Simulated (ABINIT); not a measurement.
# Sensitivity of a calculation on K2NaTlCl6 (Fm-3m, 10 atoms in the cell) to its settings

K2NaTlCl6 has the cubic space group Fm-3m (No. 225), Pearson symbol cF40. Cell: a = b = c = 10.6860 Å, α = β = γ = 90.00°. K on 8c has 12 Cl at 3.779 Å (cuboctahedral). Na on 4b is coordinated by 6 Cl at 2.734 Å (octahedral). Tl on 4a is surrounded by 6 Cl at 2.609 Å (octahedral). Cl on 24e sees 1 Tl at 2.609 Å and 1 Na at 2.734 Å and 4 K at 3.779 Å (octahedral). (Neighbours: up to the widest gap in distance over summed covalent radii, below 1.35, at either atom; cation-cation and far metal-metal contacts left out.)
(The calculation used a cell of 10 atoms; values per cell refer to that cell.)

Base run A: ABINIT with LDA (PW92), norm-conserving pseudopotentials (PseudoDojo nc-sr-04 LDA standard), self-consistent single point.

Its settings: pseudos = [K.upf, Na.upf, Tl.upf, Cl.upf]; ecut = 44 Ha; ixc = 7; occopt = 7; tsmear = 0.05 eV; ngkpt = 3 3 3; nshiftk = 1; shiftk = 0 0 0; potentials = PseudoDojo nc-sr-04 LDA standard; nband = 52; kptopt = 1; nstep = 80; tolvrs = 1e-11.

The starting cell comes from a database of computed structures (which also holds hypothetical and non-ambient phases and stackings), without a prior relaxation at this level. Spin-orbit coupling is off.

A dash stands where there is no value to compare (another energy zero or no entropy term, no result, no spin, no clean gap, or a mesh too coarse for one). 

Runs B sample the zone with one or two k-points, far too few for so small a cell.

Run A gave: pressure (GPa) -2.74; largest force (eV/Å) 0.203; gap on the mesh (eV) 1.560; k-points 4.

Runs:
- B: ixc: 7 → -116133; ngkpt: 3 3 3 → 1 1 1; potentials: PseudoDojo nc-sr-04 LDA standard → PseudoDojo nc-sr-04 PBEsol standard [PBEsol]
- C: ixc: 7 → -116133; ngkpt: 3 3 3 → 2 2 2; potentials: PseudoDojo nc-sr-04 LDA standard → PseudoDojo nc-sr-04 PBEsol standard [PBEsol]

**Question.** What does run C change against A?

**Answer.** The pressure goes from -2.74 to -1.22 GPa, the largest force goes from 0.203 to 0.170 eV/Å and the gap on the mesh goes from 1.560 to 1.696 eV. The functional (with its pseudopotentials) and the k-mesh change together here, and the 2 2 2 mesh is coarse, so these shifts can't be put down to the functional alone.

```json
[
 {"run": "A", "pressure (GPa)": "-2.74", "largest force (eV/Å)": "0.203", "gap on the mesh (eV)": "1.560", "k-points": "4"},
 {"run": "B", "pressure (GPa)": "1.73", "largest force (eV/Å)": "0.487", "gap on the mesh (eV)": "–", "k-points": "1"},
 {"run": "C", "pressure (GPa)": "-1.22", "largest force (eV/Å)": "0.170", "gap on the mesh (eV)": "1.696", "k-points": "3"}
]
```
